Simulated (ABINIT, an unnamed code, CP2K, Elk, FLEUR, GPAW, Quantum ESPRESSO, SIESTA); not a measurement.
# Bi (P-1, 2 atoms in the cell) computed with different codes at matched settings

Self-consistent single point, at a second geometry (atoms moved at random). First geometry:

```yaml
crystal:
  lattice:
    - [4.16582, -2.27500, 0.00000]
    - [4.16582, 2.27500, 0.00000]
    - [2.92342, 0.00000, 3.73943]
  atoms:
    - { symbol: Bi, position: [0.23400, 0.23400, 0.23400] }
    - { symbol: Bi, position: [0.76600, 0.76600, 0.76600] }
```

Second geometry:
```xyz
2
Lattice="4.1658 -2.2750 0.0000 4.1658 2.2750 0.0000 2.9234 0.0000 3.7394" Properties=species:S:1:pos:R:3 pbc="T T T"
Bi     2.6419    -0.0195     0.8906
Bi     8.6131     0.0195     2.8488
```

Shared settings, as the unnamed code writes them: kpoints.mp_grid.grid = 6 6 6; scf.occupations.method = fermi_dirac; scf.occupations.width = 0.1 eV. Potentials and cutoffs stand in the table.

```
code                                                                                                                                model  ΔF from the first geometry (meV/atom)  pressure (GPa)  largest force (eV/Å)           cutoff
----------------  -----------------------------------------------------------------------------------------------------------------------  -------------------------------------  --------------  --------------------  ---------------
Elk                                        PBE, all-electron FP-LAPW, Elk's shipped species files, APW+lo basis with extra local orbitals                                    0.2               –                     –         rgkmax 8
unnamed                                                                                                            PBE, default PAW files                                    0.9            1.38                 0.095          default
CP2K                                                              PBE, GPW, DZVP-MOLOPT-SR-GTH basis, GTH-PBE potentials (GTH_POTENTIALS)                                    1.4            1.68                 0.112      grid 400 Ry
ABINIT                                                           PBE, norm-conserving pseudopotentials (PseudoDojo nc-sr-05 PBE standard)                                    0.8            1.30                 0.094            66 Ry
GPAW                                                                                         PBE, GPAW PAW datasets PBE (gpaw-data 1.0.1)                                    1.2            1.30                 0.097           550 eV
FLEUR                                                                        PBE, all-electron FLAPW (FLEUR), scalar-relativistic valence                                    0.7               –                 0.095  Kmax 3.8 1/bohr
SIESTA            GGA PBE, numerical atomic orbitals DZP, PseudoDojo PBE standard norm-conserving potentials (rewritten from UPF to PSML)                                   -1.0            1.91                 0.186      grid 350 Ry
Quantum ESPRESSO                                                          PBE, PseudoDojo standard norm-conserving (PBE) pseudopotentials                                    0.8            1.34                 0.094            70 Ry
```

A dash marks a value that a program does not give, or that is left out as unsure.

On the unnamed code's run: spin-orbit coupling is off.

The spread over the programs that give each value: ΔF from the first geometry within 2.4 meV/atom; pressure within 0.61 GPa; largest force within 0.092 eV/Å.

CP2K and SIESTA use small atom-centred bases, whose incompleteness enters pressures, forces and empty levels differently from a plane-wave cutoff. Elk and FLEUR treat all electrons, but the usual bases taken here (sphere radii, linearisation, local orbitals, empty states) were not tested for convergence, so the values are no reference for the others. The unnamed code's pressure is given at a fixed set of plane waves, as the other plane-wave codes print theirs. In the force vectors, SIESTA (by 0.164) lies more than 0.08 eV/Å from the median of the plane-wave programs.

The starting cell has typed, rounded lattice constants, without a prior relaxation at this level. For this run, on top of that: atoms moved at random.

Keys are those of the unnamed code.
